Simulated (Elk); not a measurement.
# Several settings converged on InN (R3m, 2 atoms in the cell)

```xyz
2
Lattice="0.0000 2.4775 2.4775 2.4775 0.0000 2.4775 2.4775 2.4775 0.0000" Properties=species:S:1:pos:R:3 pbc="T T T"
In     0.0289     0.0289     0.0289
N      1.2388     1.2388     1.2388
```

Base method: LDA (PW92), all-electron FP-LAPW, Elk's shipped species files, APW+lo basis with extra local orbitals run with Elk.

Base settings: xctype = 3; rgkmax = 8; stype = 3; swidth = 0.000734986 Ha; ngridk = 3 3 3; tforce = true; gmaxvr = 18 1/bohr; lmaxapw = 10; lmaxo = 8; nxlo = 2.

**The density cutoff**

The second cell is the first with its lattice scaled by 0.98.

The mesh stays at the base's, so the ladder's end is converged at best in this setting alone.

Only quantities that move along the ladder and can be compared are tabulated.

| gmaxvr | free energy less the last step's (meV/atom) | energy of the compressed cell less the first (meV/atom) |
|---|---|---|
| 9.7 1/bohr | -8.41 | 29.87 |
| 10.6 1/bohr | 6.56 | 28.92 |
| 12.2 1/bohr | -0.04 | 28.60 |
| 13.7 1/bohr | -0.19 | 28.61 |
| 15 1/bohr | -0.10 | 28.63 |
| 17.3 1/bohr | -0.02 | 28.65 |
| 18 1/bohr | 0.00 | 28.68 |

Coarsest gmaxvr that holds the energy of the compressed cell less the first within 1 meV/atom of the last step, with all finer ones: 10.6 1/bohr; the step before is off by 1.2 meV/atom.

Coarsest gmaxvr that holds the free energy within 0.5 meV/atom of the last step, with all finer ones: 12.2 1/bohr; the step before is off by 6.6 meV/atom.

The energy difference between the two cells stays within 1 meV/atom of the last step's from 10.6 1/bohr on, the total only from 12.2 1/bohr on: much of the error is common to both cells and cancels.

**The setting lmaxapw**

Moved along: lmaxo.

The mesh stays at the base's, so the ladder's end is converged at best in this setting alone.

Only quantities that move along the ladder and can be compared are tabulated.

```csv
lmaxapw,free energy less the last step's (meV/atom)
6,-17.26
7,-6.91
9,-1.07
10,-0.32
12,0.01
14,0.00
```

Coarsest lmaxapw that holds the free energy within 1 meV/atom of the last step, with all finer ones: 10; the step before is off by 1.1 meV/atom.

**The setting lmaxo**

Moved along: lmaxi.

The mesh stays at the base's, so the ladder's end is converged at best in this setting alone.

Only quantities that move along the ladder and can be compared are tabulated.

```tsv
lmaxo	free energy less the last step's (meV/atom)
3	10.44
4	2.19
5	1.27
7	-0.37
8	0.00
```

Coarsest lmaxo that holds the free energy within 1 meV/atom of the last step, with all finer ones: 7; the step before is off by 1.3 meV/atom.

On the base run: the starting cell has typed, rounded lattice constants, without a prior relaxation at this level. Its lattice was rescaled by up to half a per cent. One atom was moved a little off its site on purpose. Values depend on the basis (sphere radii, cutoffs, local orbitals), which need not be converged. The run gives no clean gap (levels at the Fermi energy touch, overlap or are partly filled at this smearing), which alone does not show that the compound is a metal. Without a gap this mesh is coarse (it stands for a supercell whose shortest vector is 11 Å).

Left out of this page: 3 runs of the series failed or unconverged.
